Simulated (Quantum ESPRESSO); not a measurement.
# Quantum ESPRESSO run on P2O5 (Fdd2, 14 atoms in the cell): self-consistent single point

Method of the run: PBEsol, GBRV 1.5 ultrasoft (PBESOL) pseudopotentials (plane waves; Quantum ESPRESSO).

Input:

```fortran
&control
    calculation = 'scf',
    outdir = './out',
    pseudo_dir = './',
    tprnfor = .true.,
    tstress = .true.,
/
&system
    ibrav = 0,
    nat = 14,
    ntyp = 2,
    ecutwfc = 40,
    ecutrho = 200,
    occupations = 'fixed',
    nbnd = 44,
/
&electrons
    conv_thr = 1.0d-10,
/
ATOMIC_SPECIES
P     30.9738  p_pbesol_v1.5.uspp.F.UPF
O     15.9990  o_pbesol_v1.2.uspp.F.UPF
CELL_PARAMETERS bohr
   0.0000000000    15.4039135323     4.9496084601
   7.6800737376     0.0000000000     4.9496084601
   7.6800737376    15.4039135323     0.0000000000
ATOMIC_POSITIONS crystal
P     0.5518900000    0.2390100000    0.5978300000
P     0.2390100000    0.5518900000    0.6112700000
P     0.6387300000    0.6521700000    0.0109900000
P     0.6521700000    0.6387300000    0.6981100000
O     0.8514200000    0.4097000000    0.2588800000
O     0.4097000000    0.8514200000    0.4800000000
O     0.7700000000    0.9911200000    0.8403000000
O     0.9911200000    0.7700000000    0.3985800000
O     0.5001700000    0.5001700000    0.9998300000
O     0.2501700000    0.2501700000    0.7498300000
O     0.4896900000    0.3521300000    0.7837100000
O     0.3521300000    0.4896900000    0.3744700000
O     0.8755300000    0.4662900000    0.8978700000
O     0.4662900000    0.8755300000    0.7603100000
K_POINTS automatic
3 3 3  0 0 0
```

Log, with long lists cut:

```
     Message from routine setup:
     using ibrav=0 with symmetry is DISCOURAGED, use correct ibrav instead
     G-vector sticks info
     --------------------
     sticks:   dense  smooth     PW     G-vecs:    dense   smooth      PW
     Sum        2327    1857    561                56057    40015    6681

     bravais-lattice index     =            0
     lattice parameter (alat)  =      16.1796  a.u.
     unit-cell volume          =    1171.1090 (a.u.)^3
     number of atoms/cell      =           14
     number of atomic types    =            2
     number of electrons       =        80.00
     number of Kohn-Sham states=           44
     kinetic-energy cutoff     =      40.0000  Ry
     charge density cutoff     =     200.0000  Ry
     scf convergence threshold =      1.0E-10
     mixing beta               =       0.7000
     number of iterations used =            8  plain     mixing
     Exchange-correlation= SLA  PW   PSX  PSC
                           (   1   4  10   8   0   0   0)

     crystal axes: (cart. coord. in units of alat)
               a(1) = (   0.000000   0.952058   0.305917 )
               a(2) = (   0.474677   0.000000   0.305917 )
               a(3) = (   0.474677   0.952058   0.000000 )

     reciprocal axes: (cart. coord. in units 2 pi/alat)
               b(1) = ( -1.053349  0.525178  1.634431 )
               b(2) = (  1.053349 -0.525178  1.634431 )
               b(3) = (  1.053349  0.525178 -1.634431 )

     ./p_pbesol_v1.5.uspp.F.UPF
     Pseudo is Ultrasoft + core correction, Zval =  5.0
     Using radial grid of  903 points,  6 beta functions with:
     Q(r) pseudized with  8 coefficients,  rinner =    1.300   1.300   1.300
                                                       1.300   1.300

     ./o_pbesol_v1.2.uspp.F.UPF
     Pseudo is Ultrasoft + core correction, Zval =  6.0
     Using radial grid of  737 points,  5 beta functions with:
     Q(r) pseudized with  8 coefficients,  rinner =    0.900   0.900   0.900
                                                       0.900   0.900

     atomic species   valence    mass     pseudopotential
     P                 5.00    30.97380     P ( 1.00)
     O                 6.00    15.99900     O ( 1.00)

      4 Sym. Ops. (no inversion) found ( 2 have fractional translation)

   Cartesian axes

     site n.     atom                  positions (alat units)
         1        P      tau(   1) = (   0.3972284   1.0946004   0.2419496  )
         2        P      tau(   2) = (   0.5521249   0.8095161   0.2419496  )
         3        P      tau(   3) = (   0.3147865   0.6185713   0.3949080  )
         4        P      tau(   4) = (   0.6345667   1.2855452   0.3949080  )
         5        O      tau(   5) = (   0.3173593   1.0570703   0.3857978  )
         6        O      tau(   6) = (   0.6319939   0.8470462   0.3857978  )
         7        O      tau(   7) = (   0.8693323   1.5330994   0.5387562  )
         8        O      tau(   8) = (   0.5546976   1.3230754   0.5387562  )
         9        O      tau(   9) = (   0.7120149   1.4280874   0.3060208  )
        10        O      tau(  10) = (   0.4746766   0.9520583   0.1530624  )
        11        O      tau(  11) = (   0.5391567   1.2123510   0.2575269  )
        12        O      tau(  12) = (   0.4101965   0.6917655   0.2575269  )
        13        O      tau(  13) = (   0.6475349   1.6883801   0.4104853  )
        14        O      tau(  14) = (   0.7764950   1.1677947   0.4104853  )

     number of k points=     8
                       cart. coord. in units 2pi/alat
        k(    1) = (   0.0000000   0.0000000   0.0000000), wk =   0.0740741
        k(    2) = (   0.3511162   0.1750593  -0.5448105), wk =   0.5925926
        k(    3) = (   0.7022325   0.0000000   0.0000000), wk =   0.1481481
        k(    4) = (  -0.0000000  -0.3501186   1.0896210), wk =   0.2962963
        k(    5) = (   0.0000000   0.3501186   0.0000000), wk =   0.1481481
        k(    6) = (  -0.7022325  -0.0000000   1.0896210), wk =   0.2962963
        k(    7) = (   0.0000000   0.0000000   1.0896210), wk =   0.1481481
        k(    8) = (  -0.3511162  -0.1750593   1.6344314), wk =   0.2962963

     Dense  grid:    56057 G-vectors     FFT dimensions: (  80,  48,  80)

     Smooth grid:    40015 G-vectors     FFT dimensions: (  72,  40,  72)

     Initial potential from superposition of free atoms

     starting charge      79.9994, renormalised to      80.0000

     Self-consistent Calculation

     iteration #  1     ecut=    40.00 Ry     beta= 0.70
     Davidson diagonalization with overlap
     ethr =  1.00E-02,  avg # of iterations =  3.0

     total energy              =    -383.17637818 Ry
     estimated scf accuracy    <       3.53107759 Ry

     iteration #  2     ecut=    40.00 Ry     beta= 0.70
     Davidson diagonalization with overlap
     ethr =  4.41E-03,  avg # of iterations =  3.0

     total energy              =    -384.14849513 Ry
     estimated scf accuracy    <       3.58417046 Ry

     iteration #  3     ecut=    40.00 Ry     beta= 0.70
     Davidson diagonalization with overlap
     ethr =  4.41E-03,  avg # of iterations =  2.0

     total energy              =    -384.74490602 Ry
     estimated scf accuracy    <       0.11982838 Ry

   [... 9 blocks of this kind left out ...]

     iteration # 13     ecut=    40.00 Ry     beta= 0.70
     Davidson diagonalization with overlap
     ethr =  7.95E-12,  avg # of iterations =  2.0

     total energy              =    -384.79374400 Ry
     estimated scf accuracy    <          1.4E-09 Ry

     iteration # 14     ecut=    40.00 Ry     beta= 0.70
     Davidson diagonalization with overlap
     ethr =  1.73E-12,  avg # of iterations =  2.6

     End of self-consistent calculation

          k = 0.0000 0.0000 0.0000 (  4997 PWs)   bands (ev):

   -20.0225 -19.2863 -18.4766 -17.0719 -17.0623 -17.0065 -15.3883 -14.9799
   -14.8888 -14.8863 -10.4809  -8.8708  -6.7458  -5.5999  -5.4418  -5.1074
    -3.3548  -3.2140  -2.7555  -1.8885  -1.8563  -1.6776  -1.5025  -1.4813
    -1.1220  -0.8542   0.0198   0.2877   0.3121   0.6068   0.6527   1.0178
     1.6531   1.6632   1.7575   1.8976   1.9574   2.1348   2.1519   2.3543
     8.0905   9.6874  10.0719  10.1735

          k = 0.3511 0.1751-0.5448 (  5012 PWs)   bands (ev):

   -19.8507 -19.1764 -18.5953 -17.4720 -17.0697 -17.0289 -15.2447 -14.9882
   -14.9637 -14.9120 -10.0713  -8.4868  -7.3053  -5.7952  -5.1973  -4.9823
    -3.0031  -2.8862  -2.7190  -2.2059  -2.0374  -1.8179  -1.4018  -1.2563
    -1.1058  -0.7853  -0.2009  -0.0206   0.0608   0.2612   0.4311   0.8338
     1.7086   1.7951   1.8816   1.8957   2.0034   2.0938   2.1762   2.2208
     8.9367  10.1450  10.4570  10.6302

   [... 6 blocks of this kind left out ...]

     highest occupied, lowest unoccupied level (ev):     2.3543    8.0905

!    total energy              =    -384.79374400 Ry
     estimated scf accuracy    <          4.3E-12 Ry

     The total energy is the sum of the following terms:
     one-electron contribution =    -190.72488017 Ry
     hartree contribution      =     135.68759525 Ry
     xc contribution           =     -97.15724268 Ry
     ewald contribution        =    -232.59921639 Ry

     convergence has been achieved in  14 iterations

     Forces acting on atoms (cartesian axes, Ry/au):

     atom    1 type  1   force =     0.00280014   -0.00133301    0.00290789
     atom    2 type  1   force =    -0.00280014    0.00133301    0.00290789
     atom    3 type  1   force =    -0.00280014   -0.00133301    0.00290789
     atom    4 type  1   force =     0.00280014    0.00133301    0.00290789
     atom    5 type  2   force =    -0.01543757   -0.00674557    0.02722490
     atom    6 type  2   force =     0.01543757    0.00674557    0.02722490
     atom    7 type  2   force =     0.01543757   -0.00674557    0.02722490
     atom    8 type  2   force =    -0.01543757    0.00674557    0.02722490
     atom    9 type  2   force =     0.00000000    0.00000000   -0.02326271
     atom   10 type  2   force =     0.00000000    0.00000000   -0.02326271
     atom   11 type  2   force =     0.00608356    0.00555925   -0.01850143
     atom   12 type  2   force =    -0.00608356   -0.00555925   -0.01850143
     atom   13 type  2   force =    -0.00608356    0.00555925   -0.01850143
     atom   14 type  2   force =     0.00608356   -0.00555925   -0.01850143

     Total force =     0.083039     Total SCF correction =     0.000004

          total   stress  (Ry/bohr**3)                   (kbar)     P=       53.49
   0.00032591   0.00000000   0.00000000           47.94        0.00        0.00
   0.00000000   0.00029000   0.00000000            0.00       42.66        0.00
   0.00000000  -0.00000000   0.00047495            0.00       -0.00       69.87

   JOB DONE.
```

The run converged in 14 iterations.

The starting cell comes from a database of computed structures (which also holds hypothetical and non-ambient phases and stackings), without a prior relaxation at this level. The pressure of about 5 GPa belongs to these unrelaxed atomic positions, with forces of up to 0.8 eV/Å, so it doesn't alone tell how far the cell is from its equilibrium volume at this level.

Cost on one core of a shared machine: roughly 80 s.
